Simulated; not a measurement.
```
CELL_PARAMETERS angstrom
      2.82075     0.00000     0.00000
      0.00000     2.82075     0.00000
      0.00000     0.00000    25.76320
ATOMIC_POSITIONS crystal
  Al 0.00000 0.00000 0.99989
  N  0.50000 0.50000 0.99988
  Al 0.50000 0.50000 0.08034
  N  0.00000 0.00000 0.08040
  Al 0.00000 0.00000 0.16074
  N  0.50000 0.50000 0.16071
  Al 0.50000 0.50000 0.24103
  N  0.00000 0.00000 0.24106
  Al 0.00000 0.00000 0.32144
  N  0.50000 0.50000 0.32137
  Al 0.50000 0.50000 0.40188
  N  0.00000 0.00000 0.40189
  Ti 0.00000 0.00000 0.49008
  N  0.50000 0.50000 0.48344
  Ti 0.50000 0.50000 0.56948
  N  0.00000 0.00000 0.57471
  Ti 0.00000 0.00000 0.65973
  N  0.50000 0.50000 0.65697
  Ti 0.50000 0.50000 0.74204
  N  0.00000 0.00000 0.74480
  Ti 0.00000 0.00000 0.83229
  N  0.50000 0.50000 0.82706
  Ti 0.50000 0.50000 0.91169
  N  0.00000 0.00000 0.91833
```

Method: PBE (plane waves to 420 eV, PAW). No spin–orbit coupling; the runs are not spin-polarised. Its k-point mesh 13×13×2, Fermi–Dirac width 0.05 eV.

Question: This cell holds two materials in layers. Name them, and give its band alignment.

Answer: A (001) superlattice of 6 layers of AlN and 6 of TiN (both in the rock salt type), in-plane lattice that of AlN strained by -2 %; the cell holds Al6N12Ti6 (AlN held in this type, which need not be the stable form). TiN is a metal, and barriers are from its Fermi level to the edges of the other layer.
The strain of bulk AlN held on this lattice, in plane and along the normal is -2.00 %, then +1.69 %. The strain of bulk TiN held on this lattice, in plane and along the normal comes out as -6.07 %, then +2.81 % and the hole barrier (PBE) comes out as 1.46 eV. The electron barrier (PBE) is 2.94 eV.
